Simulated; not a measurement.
The parent structure is InP in the zinc blende structure (space group F-43m, No. 216; a = 5.960 Å). Axes: x, y, z lie along the cube axes.

Calculations: Kohn–Sham DFT with the PBE functional, run with PAW and 420 eV plane waves, spin-orbit coupling left out, earlier PAW set.

Free-standing slabs (2 atom(s) a layer) normal to [110] with 15 Å of vacuum; in-plane cell held at bulk.

One change was made to it. Results:

The excess energy per area of both faces (slab less bulk energy over the cell's area: twice a surface energy) is 0.93 J/m²; the band gap grows by 1.385 eV, from 0.44 eV to 1.83 eV; the gap character comes out as direct at Γ; the valence-band top at Γ (three highest levels, from the VBM) goes from 0.00, 0.00, 0.00 eV to 0.00, -0.85, -1.41 eV.

Problem. Which change produced these results?
A. 2 layers
B. 6 layers
C. 7 layers

Solution. A, 2 layers. For comparison, the excess energy per area of both faces in the other runs: 6 layers gives 1.17 J/m²; 7 layers gives 1.18 J/m².

The excess energy carries the mismatch between the slab's and the bulk's meshes. Stability against distortions was not tested. k-point labels follow each cell's own Brillouin zone.
